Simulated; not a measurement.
## BaTiO3 (Amm2, No. 38, 5 atoms in the cell; start mp-5777): band gap by level of theory

No measured value is used here.

```
level (code)                                 value (eV)  cell (Å³/atom)
-------------------------------------------  ----------  --------------
PBEsol                                    2.15           12.68
r²SCAN                                    2.66           13.02
dielectric-dependent PBEsol hybrid        3.56           12.68
HSE06                                     3.64           12.68
PBE0                                      4.64           12.94
```

Computed values are for a static lattice. Spin–orbit coupling is included only where a level's name says +SOC; with heavier elements it mostly lowers gaps and can invert bands.  PBE0: the relaxation could not lower the start's symmetry, so the cell can be a saddle point above a distorted one. Values are at the level's own equilibrium cell; dielectric-dependent PBEsol hybrid at the PBEsol cell; HSE06 at the PBEsol cell. Cutoffs and k meshes differ between the levels. The program's density-functional and Hartree–Fock values are scalar-relativistic unless marked +SOC, with PAW data made under PBE.

A start named mp-… is a Materials Project structure, which need not be a measured phase.

The program is a quantum-chemistry and plane-wave code.
